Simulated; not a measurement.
Start from GaS in the beta-GaS type structure (space group P6_3/mmc, No. 194; layered, stacked along the Cartesian z axis).

```
CELL_PARAMETERS angstrom
      3.53437     0.00000     0.00000
     -1.76719     3.06086     0.00000
      0.00000     0.00000    15.04134
ATOMIC_POSITIONS crystal
  Ga 0.33333 0.66667 0.16958
  Ga 0.66667 0.33333 0.66958
  Ga 0.66667 0.33333 0.83042
  Ga 0.33333 0.66667 0.33042
  S  0.33333 0.66667 0.59699
  S  0.66667 0.33333 0.09699
  S  0.66667 0.33333 0.40301
  S  0.33333 0.66667 0.90301
```

Method: Kohn–Sham DFT with the PBEsol-D3(BJ) functional, run with PAW and 420 eV plane waves, without spin-orbit coupling.

Before the change:

* **Band gap**: 1.29 eV
* **Density**: 4.15 g/cm³
* **Gap character**: indirect, Γ → M
* **Width of the top valence band**: 2.16 eV

Perturbation: the layers are restacked (two layers a cell, second turned by 180° and shifted by 2(a₁+a₂)/3, start P6_3/mmc; shifts [u, v] are in units of the layer's in-plane vectors (at 120° in hexagonal layers), while a₁, a₂ are such vectors taken at 60°) and relaxed.

Starting cell:

```
CELL_PARAMETERS angstrom
     -1.76719    -3.06086     0.00000
     -1.76719     3.06086     0.00000
      0.00000     0.00000   -15.04134
ATOMIC_POSITIONS crystal
  S  0.66667 0.33333 0.00000
  Ga 0.33333 0.66667 0.92741
  Ga 0.33333 0.66667 0.76657
  S  0.66667 0.33333 0.69398
  S  0.00000 0.00000 0.50000
  Ga 0.33333 0.66667 0.42741
  Ga 0.33333 0.66667 0.26657
  S  0.00000 0.00000 0.19398
```

### Question
What happens to the band gap, density, gap character and width of the top valence band?

### Answer
The band gap decreases by 0.05 eV, from 1.29 eV to 1.24 eV; the density grows slightly, from 4.155 g/cm³ to 4.185 g/cm³; the gap character (in this cell's own zone, which can be folded) changes from indirect, Γ → M to indirect, Γ → L; the width of the top valence band rises from 2.16 eV to 2.41 eV.

Whether these cells are dynamically stable was not tested.
